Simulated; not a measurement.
Input and output of a self-consistent single point for LaMg6Nb (Amm2, 8 atoms in the cell) (unnamed code).

Method of the run: LDA (PW92), PAW files made with PBE (plane waves; the unnamed code).

```
CELL_PARAMETERS angstrom
      5.07303     0.00000     0.00000
      0.00000     3.25044     5.78244
      0.00000    -3.25044     5.78244
ATOMIC_POSITIONS crystal
  La 0.00000 0.80737 0.80737
  Mg 0.00000 0.81032 0.33814
  Mg 0.00000 0.33814 0.81032
  Mg 0.00000 0.33328 0.33328
  Mg 0.50000 0.66642 0.18792
  Mg 0.50000 0.18792 0.66642
  Mg 0.50000 0.16928 0.16928
  Nb 0.50000 0.68725 0.68725
```

Reference input (self-consistent single point, DFT, PBEsol, plane waves, PAW files made with PBE): kpoints.mp_grid.grid = 4 3 3; hamiltonian.xc = pbesol; hamiltonian.pseudopotentials = {kind: paw} (the program's default PAW files); scf.occupations.method = gaussian; scf.occupations.width = 0.0147 Ry. This run's input differs from it in these lines:

Unnamed-code input:
```diff
@@ -17,3 +17,3 @@
 hamiltonian:
-  xc: pbesol
+  xc: lda
   pseudopotentials: { paw: { folder: ./paw }, kind: paw }
```

Output (repeated stretches shortened):

```
SCF iter   1: F=—  HF=-21931.594476 eV  |F-HF|=—  |Δ(HF+E_count)|=         —  Δρ=7.36e-2  dr2=3.77e1  ethr=3.10e-3  ⟨swp⟩=6.3  Hψ=2041  notcnv=0
all-band conjugate gradients solve this SCF's bands
preconditioner: auto → Kerker (q_TF=auto, 2.380 Å⁻¹)
SCF iter   2: F=—  HF=-21928.156782 eV  |F-HF|=—  |Δ(HF+E_count)|=    3.44e0  Δρ=3.19e-2  dr2=7.14e0  ethr=3.10e-3  ⟨swp⟩=3.2  Hψ=1108  notcnv=0
   [... lines left out ...]
SCF iter   7: F=—  HF=-21926.981649 eV  |F-HF|=—  |Δ(HF+E_count)|=   6.86e-5  Δρ=1.11e-4  dr2=3.81e-5  ethr=4.44e-7  ⟨swp⟩=2.3  Hψ=1135  notcnv=0  defer=17
SCF iter   8: F=—  HF=-21926.981594 eV  |F-HF|=—  |Δ(HF+E_count)|=   5.49e-5  Δρ=5.22e-5  dr2=1.48e-5  ethr=4.54e-8  ⟨swp⟩=2.0  Hψ=1116  notcnv=0  defer=17
SCF iter   9: F=—  HF=-21926.981592 eV  |F-HF|=—  |Δ(HF+E_count)|=   1.78e-6  Δρ=9.96e-6  dr2=3.12e-7  ethr=1.76e-8  ⟨swp⟩=2.0  Hψ=663  notcnv=0  defer=17
SCF iter  10: F=-21926.981592 eV  HF=-21926.981592 eV  |F-HF|=2.97e-8  |Δ(HF+E_count)|=   8.65e-8  Δρ=3.14e-6  dr2=3.83e-8  ethr=1.19e-10  ⟨swp⟩=15.0  Hψ=3564  notcnv=0
SCF 1 converged in 10 iterations: F = -21926.981592 eV  dr2 = 3.83e-8
Free energy (F): -21926.981592 eV
Internal energy: -21926.887935 eV  (E = F + TS)
E sigma→0 (E₀):  -21926.934763 eV
Entropy (-TS):   -0.093657 eV (-11.707 meV/atom)
Fermi energy:    7.488969 eV
--- Forces (eV/Å), atoms counted from 1 ---
  atom   1  La     0.00000000    -0.00000000    -0.41751062
  atom   2  Mg    -0.00000000    -0.04578932     0.00870409
  atom   3  Mg    -0.00000000     0.04578932     0.00870409
  atom   4  Mg     0.00000000    -0.00000000    -0.02850481
  atom   5  Mg     0.00000000     0.08691799     0.03175579
  atom   6  Mg     0.00000000    -0.08691799     0.03175579
  atom   7  Mg     0.00000000     0.00000000     0.06423052
  atom   8  Nb     0.00000000     0.00000000     0.30074368
--- Stress (GPa, compression-positive) ---
       -3.807042       0.000000       0.000000
        0.000000      -3.042928      -0.000000
        0.000000      -0.000000      -3.170653
  P = ⅓ Tr σ = -3.3402 GPa (-33.402 kbar)
  The stress holds the Pulay correction. Without it, at fixed plane waves, as pw.x and ABINIT print it: P = -3.3470 GPa
```

The run converged in 10 iterations. Against the reference run the pressure goes from -1.75 to -3.34 GPa and the largest force goes from 0.344 to 0.418 eV/Å.

The starting cell comes from a database of computed structures (which also holds hypothetical and non-ambient phases and stackings), without a prior relaxation at this level. Its lattice was rescaled by a random factor within 2.5 % of one. Spin polarisation is off. With a pressure of about -3 GPa the cell is away from its equilibrium volume at this level. The unnamed code's pressure includes its estimate of the finite-basis (Pulay) stress.
